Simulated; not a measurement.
**Molecules adsorbed on Si(100) with buckled dimers**

Substrate model: Si(100) surface of dimers buckled in the p(2x2) pattern, one row of 4 dimers, 5 layers, bottom layer H-capped and fixed; cell 7.7 x 15.3 Å; about 6 Å thick over the host's atoms, 24 atoms held; the lower dihydride is canted and the layers over it are shifted sideways by a few tenths of an Å, alike in all states. Method: PBE-D3(BJ) (plane waves to 420 eV, PAW). Energies are static, against the free molecule and the relaxed surface, one molecule a surface cell, each from one prepared geometry; negative means bound. All molecules are intact, in the state before they dissociate or add across surface sites: NH3 and PH3 are bonded to one Si atom, C2H4 has both carbons on one Si atom (a precursor, not the more stable di-sigma product), and WF6, H2 and CO2 have no bond to the surface. Cells are small and meshes coarse, so shifts of a tenth of an eV are possible. Spin was allowed only where an open shell was expected (on metallic slabs mostly not); no spin-orbit coupling or Hubbard U.

| molecule | D3 part (eV) | adsorption energy (eV) |
|---|---|---|
| WF6 | -0.40 | -0.47 |
| NH3 | -0.17 | -1.50 |
| H2 | -0.07 | -0.10 |
| PH3 | -0.30 | -1.26 |
| CO2 | -0.23 | -0.27 |
| C2H4 | -0.31 | ? |

### Question
Fit the adsorption energy against its dispersion part for the complete rows, predict the missing entry, and say how much of the binding the dispersion term explains on this surface.

### Answer
Means: D3 part -0.234, adsorption energy -0.720 eV; sum of products of deviations 0.0477, sum of squared deviations of the D3 part 0.0629; slope 0.76, intercept -0.54 eV, scatter 0.55 eV (root mean square). Prediction: 0.76 x (-0.31) + (-0.54) = -0.78 eV; computed: -0.83 eV, a miss of 0.05 eV. The scatter is nearly the spread of the energies (0.56 eV), so the dispersion part explains little of the differences here, and the close prediction is chance. Dispersion makes up most of the binding of WF6, H2 and CO2, which form no bond to the surface, but only a small part for NH3 and PH3, which do.
